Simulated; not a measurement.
Surface energy of the (332) surface of fcc Au in its 1x1 cell, outermost plane spacing 0.44 Å in the ideal cut, worked from total energies, which count from the potentials' own zero.

Calculation: PBEsol, at the PBE geometry (plane waves to 420 eV, PAW).

Model: 24-atom slab, 10.2 Å thick at the start (thin: gaps and levels are the slab's own), 13x3x1 mesh, Fermi-Dirac 0.1 eV, dipole correction, single point; on the structure that PBE left under its start's symmetry; no spin, no spin-orbit, no U.

```
quantity                                              value
------------------------------------------  ---------------
slab, Au24                                  -312164.3105 eV
bulk cell, Au, on the slab's in-plane mesh   -13007.0751 eV
area of one face                                  40.531 Å²
```

Question: What surface energy follows, as the mean over the slab's two faces?

Answer: the slab holds N = 24 bulk cells, so E(slab) − N·E(bulk) = 5.492 eV. Divided by 2A = 81.06 Å² this is 67.8 meV/Å², and with 1 eV/Å² = 16.02 J/m², γ = 1.09 J/m².
